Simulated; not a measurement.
Surface dipole of N on the unreconstructed (111) surface of fcc Pt against coverage, at the site 'hollow Pt-Pt-Pt over Pt at depth 4.6 Å', the lowest in the largest cell among the sites where it stayed whole and in place in three cells or more (slabs this thin don't tell apart sites within some 0.05 eV). Each cell holds one N; the change of the work function counts from the clean slab in the same cell, the adsorption energy from ½ N2(g) (no zero-point or thermal terms).

Level of theory: PBE (plane waves to 420 eV, PAW).

Slabs of 4 planes (6.9 Å), the lower half held, dipole-corrected, Fermi-Dirac smearing 0.1 eV, no spin-orbit coupling.

```csv
area an adsorbate A (Å²),k-mesh,Δφ (eV),E_ads (eV),height (Å),moment of the cell (μB)
27.3,6x6,0.09,0.41,1.06,no spin
13.6,6x12,0.46,0.90,1.10,no spin
6.8,12x12,1.34,1.57,1.15,no spin
```

Work out the dipole that each adsorbate adds along the outward normal, from the Helmholtz relation, and say how it changes with coverage.

A sheet of dipoles p at n = 1/A per area shifts the vacuum level, Δφ = −e n p/ε₀, so p = −ε₀ A Δφ/e with ε₀ = 0.005526 e/(V·Å) and 1 e·Å = 4.803 D. A = 27.3 Å²: p = -0.014 e·Å = -0.07 D. A = 13.6 Å²: p = -0.035 e·Å = -0.17 D. A = 6.8 Å²: p = -0.050 e·Å = -0.24 D. The dipole points into the surface at the lowest coverage (positive end inward, raising the work function) and reaches 371 % of that size in the densest layer.

Topping's model of dipoles that weaken each other is not fitted: it wants three cells n × n with a clear dipole that keeps its sign and shrinks with coverage.

Binding. From the thinnest to the densest layer E_ads moves by 1.15 eV: binding is weaker in the densest layer. The k-meshes have the same density in all three cells, but the slabs are thin, which leaves some hundredths of an eV open.
